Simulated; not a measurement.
## In2HgTe4: response to strain

Consider In$_{2}$HgTe$_{4}$ (space group I-4, No. 82; a = 6.231 Å, c = 12.405 Å). Axes: x, y, z lie along a, b, c of the conventional cell.

Strains are applied to the cell and any free atomic positions relax; under biaxial strain the out-of-plane vector relaxes too.

Method: PBEsol, no spin-orbit coupling.

Notes on the quantities. energy relative to the base: free energy F.

| variant | band gap | electron mass | energy relative to the base |
|---|---|---|---|
| base | 0.50 eV | 0.096 mₑ along c, 0.047 mₑ across (at Γ) | 0 meV/atom |
| biaxial strain −3.00 %, plane normal [001], relaxed out of plane | 0.41 eV | 0.094 mₑ out of plane, 0.039 mₑ in plane (at Γ) | +7.6 meV/atom |
| biaxial strain −2.25 %, plane normal [001], relaxed out of plane | 0.44 eV | 0.094 mₑ out of plane, 0.042 mₑ in plane (at Γ) | +4.1 meV/atom |
| biaxial strain −1.50 %, plane normal [001], relaxed out of plane | 0.46 eV | 0.094 mₑ out of plane, 0.044 mₑ in plane (at Γ) | +1.8 meV/atom |
| biaxial strain −0.75 %, plane normal [001], relaxed out of plane | 0.48 eV | 0.095 mₑ out of plane, 0.046 mₑ in plane (at Γ) | +0.4 meV/atom |

With Hg and Te present, leaving out spin-orbit coupling can change the band edges. Effective masses come from finite differences of ±0.01 Å⁻¹. No phonon test of stability was made.
